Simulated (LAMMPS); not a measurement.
MD of CeO2 (fluorite) with 8 % of Ce sites Gd and one O vacancy for every two Gd (Ce236Gd20O502), at zero pressure over temperature, 758 atoms; each row names its start.

Level of theory: classical MD, Buckingham potential of Lewis and Catlow, J. Phys. C 18, 1149 (1985), first set, used with rigid ions (no shells), PPPM sums, short-range terms cut at 10 Å, modified for these runs by an r^-4 repulsive force inside the short-range force's maximum; code LAMMPS.

| T (K), start | state | volume | enthalpy | first peak of g(r), Ce-O | coordination number of Gd by O | D(O) |
|---|---|---|---|---|---|---|
| 1200, crystal | crystal in place, with slow hops of O within 100 ps | 14.173 ± 0.002 Å³/atom | -33.3793 ± 0.0009 eV/atom | 2.28 Å, height 5.2 | 7.90 (counted to 3.62 Å) | - |
| 1500, crystal | superionic: O diffuses in a host lattice that stays in place | 14.288 ± 0.001 Å³/atom | -33.2975 ± 0.0004 eV/atom | 2.27 Å, height 4.8 | 7.90 (counted to 3.62 Å) | (1.9 ± 0.1) × 10^-6 cm²/s |
| 2000, crystal | superionic: O diffuses in a host lattice that stays in place | 14.491 ± 0.003 Å³/atom | -33.158 ± 0.001 eV/atom | 2.26 Å, height 4.5 | 7.85 (counted to 3.62 Å) | (2.8 ± 0.2) × 10^-6 cm²/s |
| 2500, crystal | superionic: O diffuses in a host lattice that stays in place | 14.690 ± 0.004 Å³/atom | -33.024 ± 0.001 eV/atom | 2.24 Å, height 4.0 | 7.88 (counted to 3.62 Å) | (4.8 ± 0.5) × 10^-6 cm²/s |

Caution: the potential ionic pair potential lewis1985a is fitted to static crystal properties with a polarisable anion, which is rigid here.

Caution: the random arrangement on this lattice is imposed, and need not be a phase that exists in equilibrium. It differs from row to row, which can shift D and the small differences in the coordination number of Gd as well as temperature does.

Caution (rows 1500, crystal; 2000, crystal; 2500, crystal): a run this short can hold a crystal over, or a liquid under, the potential's own melting point, which these runs don't give.

Estimate the activation energy of O diffusion in the solid. About 0.29 eV from the slope of ln D against 1/T over 1500 to 2500 K, where the host lattice stays in place.

States go by the mean squared displacement: a species diffuses where it passes 1.5 Å², still rises and gives D over 1e-6 cm²/s; a crystal has left its structure where atoms lie 0.35 Å off their sites on average or a cubic box changes its shape by 3 %, or the axial ratios of another lie 8 % off the starting cell's, which the potential's own relaxation can also do.

Errors of D are the spread over four groups of atoms in one short run; a floor of about 5 %, a picked value, is safer.

The ± values are statistical; the model's systematic error is not in them.
